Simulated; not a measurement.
Here is the system:

Host crystal: 4H silicon carbide, with a band gap (PBE, scalar-relativistic without spin-orbit coupling).

End structure of Li on the (000-1) surface of 4H silicon carbide (H on every top atom; a constructed slab, bottom: 1 H on 1 bottom sites), one in a cell of 33 Å², started at the site 'hollow H-H-H over Si at depth 4.2 Å':

```
CELL_PARAMETERS angstrom
      6.18818     0.00000     0.00000
     -3.09409     5.35912     0.00000
      0.00000     0.00000    30.00000
ATOMIC_POSITIONS crystal
  Si 0.33333 0.16667 0.36876
  Si 0.33333 0.66667 0.36876
  Si 0.83333 0.16667 0.36876
  Si 0.83333 0.66667 0.36876
  C  0.00000 0.00000 0.38990
  C  0.00000 0.50000 0.38990
  C  0.50000 0.00000 0.38990
  C  0.50000 0.50000 0.38990
  Si 0.00000 0.00000 0.45303
  Si 0.00000 0.50000 0.45303
  Si 0.50000 0.00000 0.45303
  Si 0.50000 0.50000 0.45303
  C  0.16667 0.33333 0.47405
  C  0.16667 0.83333 0.47405
  C  0.66667 0.33333 0.47405
  C  0.66667 0.83333 0.47405
  Si 0.16667 0.33333 0.53738
  Si 0.16638 0.83319 0.53726
  Si 0.66681 0.33362 0.53726
  Si 0.66681 0.83319 0.53726
  C  0.00018 0.00037 0.55868
  C  0.00018 0.49982 0.55868
  C  0.50000 0.00000 0.55811
  C  0.49963 0.49982 0.55868
  Si 0.99770 0.99541 0.62117
  Si 0.99770 0.50230 0.62117
  Si 0.50000 0.00000 0.62020
  Si 0.50459 0.50230 0.62117
  C  0.33357 0.16643 0.64207
  C  0.33357 0.66713 0.64207
  C  0.83287 0.16643 0.64207
  C  0.83333 0.66667 0.64212
  H  0.33333 0.16667 0.31875
  H  0.33333 0.66667 0.31875
  H  0.83333 0.16667 0.31875
  H  0.83333 0.66667 0.31875
  H  0.34969 0.15031 0.67889
  H  0.34969 0.69939 0.67889
  H  0.80061 0.15031 0.67889
  H  0.83333 0.66667 0.67899
  Li 0.16667 0.33333 0.68828
```

Set-up: 41 atoms, 10.8 Å thick at the start with caps and adatoms under the adsorbate (thin: gaps and levels are the slab's own); mesh 4x4x1; 0.01 eV smearing; dipole correction on; 20 atoms held, the rest relaxed; symmetry of the start imposed; spin-polarised, ending with about 0.3 μB a cell, a value that depends on the mesh; orders that need a larger cell were not tried, no spin-orbit, no U, no dispersion correction. The slab shows no gap over 0.04 eV on its mesh. At the end the nearest atoms to Li are 3 H at 1.98 Å, followed by 3 C at 2.26 Å. In PBE it is, or lies within 0.03 eV of, the lowest of the starts that converged.

A negative adsorption energy means that the adsorbate is more stable on the surface than in its reference.

Q: Give the adsorption energy against an atom of bcc Li at the level PBE.

A: 1.53 eV

Q: What change of the step from the bottom to the top vacuum level, against the clean slab does PBE give?

A: 1.19 eV

Q: What work function of the top face does PBE give?

A: 2.60 eV
